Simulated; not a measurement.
The parent structure is LiNbO3 (space group R3c, No. 161; a = 5.190 Å, c = 14.016 Å (hexagonal axes)).

All numbers come from PBE/PAW, no SOC, earlier PAW set.

For the base:

- Gap character = indirect, k = (0.125, 0.125, 0.125) in the run's primitive reciprocal basis → S₀
- The highest valence level at Γ lies only 0.006 eV below the valence-band maximum
- Pressure = 0.01 GPa
- Width of the top valence band = 0.31 eV

It is then changed as follows: every lattice vector is stretched by 3.08 %, atoms relaxed at fixed cell.

Predict the new gap character.

The gap character goes from indirect, k = (0.125, 0.125, 0.125) in the run's primitive reciprocal basis → S₀ to indirect, Γ → F–Γ (71 % along).

Predict the new valence-band top at Γ.

The valence-band top at Γ (three highest levels, from the VBM) is 0.00, 0.00, -0.33 eV.

Predict the new pressure.

The pressure (mean of the normal stresses, compression positive) falls by 6.55 GPa to -6.54 GPa.

Estimate the effect on the width of the top valence band.

The width of the top valence band increases by 0.10 eV, from 0.31 eV to 0.41 eV.

The stretched cell carries an imposed strain; the parent is relaxed. Whether the stretched cell is dynamically stable was not tested.
